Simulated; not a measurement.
PbS, response to strain

Consider PbS (space group Cmcm, No. 63; a = 4.1293 Å, b = 11.7356 Å, c = 4.2605 Å; a cell from a computed database, its experimental status unchecked).

Strains are applied to the cell and any free atomic positions relax.

The values are results of r2SCAN+rVV10 (PAW, no spin-orbit coupling), earlier PAW set, not measurements.

Notes on the quantities. energy relative to the base: free energy F.

```json
[
 {"isotropic strain (%)": "-1.83", "energy relative to the base (meV/atom)": "11.7"},
 {"isotropic strain (%)": "-1", "energy relative to the base (meV/atom)": "?"},
 {"isotropic strain (%)": "0", "energy relative to the base (meV/atom)": "0.0"},
 {"isotropic strain (%)": "0.43", "energy relative to the base (meV/atom)": "0.6"},
 {"isotropic strain (%)": "1.31", "energy relative to the base (meV/atom)": "5.2"},
 {"isotropic strain (%)": "3.71", "energy relative to the base (meV/atom)": "37.1"},
 {"isotropic strain (%)": "5.4", "energy relative to the base (meV/atom)": "72.7"}
]
```

### Question
Fit ΔE = Aε² + Bε³ (ε in %) to the rows shown and predict the withheld row.

### Answer
Least squares on the printed values gives A = 3.19 and B = -0.13 meV/atom (largest residual 0.2 meV/atom); this predicts 3.3 meV/atom, and the run gives 3.4 meV/atom, in agreement.

Stability against distortions was not tested. This is not the structure that PbS has at room temperature and ambient pressure.
